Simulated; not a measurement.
Start from C in the graphite type structure (space group P6_3/mmc, No. 194; a = 2.4583 Å, c = 6.5635 Å; layered, stacked along the Cartesian z axis).

Calculations: Kohn–Sham DFT with the PBEsol-D3(BJ) functional, run with PAW and 420 eV plane waves, no SOC.

Before the change:

The band gap comes out as zero.

The change: a free-standing slab of 3 layers (6 atoms, 2 a layer) is cut normal to the stacking axis, with 15 Å of vacuum and the in-plane cell relaxed.

**Question.** Predict the new excess energy per area of both faces and band gap.

**Answer.** The excess energy per area of both faces (slab less bulk energy over the cell's area: twice a surface energy) is 0.4 J/m² (uncertain by up to 0.2 J/m²); the band gap stays zero.

The excess energy carries the mismatch between the slab's and the bulk's meshes. No phonon test of stability was made.
